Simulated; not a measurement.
Start of a relaxation of (AlAs)6/(GaP)6 zinc blende (001) superlattice on GaP:

```xyz
24
Lattice="3.8939 0.0000 0.0000 0.0000 3.8939 0.0000 0.0000 0.0000 34.1504" Properties=species:S:1:pos:R:3 pbc="T T T"
Al     0.0000     0.0000     0.0000
As     1.9469     0.0000     1.4696
Al     1.9469     1.9469     2.9393
As     0.0000     1.9469     4.4089
Al     0.0000     0.0000     5.8786
As     1.9469     0.0000     7.3482
Al     1.9469     1.9469     8.8178
As     0.0000     1.9469    10.2875
Al     0.0000     0.0000    11.7571
As     1.9469     0.0000    13.2268
Al     1.9469     1.9469    14.6964
As     0.0000     1.9469    16.1661
Ga     0.0000     0.0000    17.5890
P      1.9469     0.0000    18.9652
Ga     1.9469     1.9469    20.3415
P      0.0000     1.9469    21.7177
Ga     0.0000     0.0000    23.0939
P      1.9469     0.0000    24.4701
Ga     1.9469     1.9469    25.8464
P      0.0000     1.9469    27.2226
Ga     0.0000     0.0000    28.5988
P      1.9469     0.0000    29.9750
Ga     1.9469     1.9469    31.3513
P      0.0000     1.9469    32.7275
```

All values below come from PBE (plane waves to 420 eV, PAW). No spin–orbit coupling. Its k-point mesh 6×6×1, Fermi–Dirac width 0.01 eV.

Held fixed: cell quantities a, b, angles; free forces relaxed under 0.02 eV/Å.

**Question.** What does it relax into, and how much energy is released?

**Answer.** The energy falls by 0.031 eV, and the end has space group Pmm2, which the start had and the run cannot lower.

```xyz
24
Lattice="3.8939 0.0000 0.0000 0.0000 3.8939 0.0000 0.0000 0.0000 34.2872" Properties=species:S:1:pos:R:3 pbc="T T T"
Al     0.0000     0.0000    -0.0573
As     1.9469     0.0000     1.4226
Al     1.9469     1.9469     2.9023
As     0.0000     1.9469     4.3841
Al     0.0000     0.0000     5.8655
As     1.9469     0.0000     7.3473
Al     1.9469     1.9469     8.8288
As     0.0000     1.9469    10.3107
Al     0.0000     0.0000    11.7923
As     1.9469     0.0000    13.2746
Al     1.9469     1.9469    14.7567
As     0.0000     1.9469    16.2333
Ga     0.0000     0.0000    17.7197
P      1.9469     0.0000    19.0951
Ga     1.9469     1.9469    20.4715
P      0.0000     1.9469    21.8471
Ga     0.0000     0.0000    23.2224
P      1.9469     0.0000    24.5980
Ga     1.9469     1.9469    25.9732
P      0.0000     1.9469    27.3487
Ga     0.0000     0.0000    28.7239
P      1.9469     0.0000    30.0990
Ga     1.9469     1.9469    31.4749
P      0.0000     1.9469    32.8582
```
